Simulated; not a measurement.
## A computed series for CdTe: pressure series

Take CdTe (space group P3_121, No. 152; a cell from a computed database, its experimental status unchecked) as the base.

CdTe has the trigonal space group P3₁21 (No. 152), Pearson symbol hP6. Cell: a = b = 4.5238 Å, c = 10.2615 Å, α = β = 90.00°, γ = 120.00°. Cd on 3a is coordinated by 4 Te at 2.831–2.841 Å. Te on 3b has 4 Cd at 2.831–2.841 Å. (Neighbours: up to the widest gap in distance over summed covalent radii, below 1.35, at either atom; cation-cation and far metal-metal contacts left out.)

Cell and atoms are relaxed at each pressure.

All numbers come from DFT with PBEsol, PAW potentials and a 420 eV plane-wave cutoff, no spin-orbit coupling.

Computed cases, in order: 0 GPa (base); pressure 3 GPa; pressure 5 GPa; pressure 7.5 GPa.

Problem. Between which two neighbouring cases does the band gap open or close?

Solution. Between 0 GPa (base) (0.10 eV) and pressure 3 GPa (zero). The whole series: 0 GPa (base): 0.10 eV; pressure 3 GPa: zero; pressure 5 GPa: zero; pressure 7.5 GPa: zero.

The mesh was chosen for an insulator and is coarse for the gapless case. With Te present, leaving out spin-orbit coupling can change the band edges. The zero gaps belong to a different structure from the base, not to the base cell merely compressed. Whether these cells are dynamically stable was not tested. No search for the most stable phase at each pressure was made. All final runs are without spin polarisation. Along this pressure series the structure jumps between pressure 1.5 GPa and pressure 3 GPa; from 3 GPa on the cells have space group R-3m, with Cd coordinated by 6 Te, close to rock salt. This is not the structure that CdTe has at room temperature and ambient pressure. A zero or small gap of CdTe can be the functional's error rather than a property of the material.
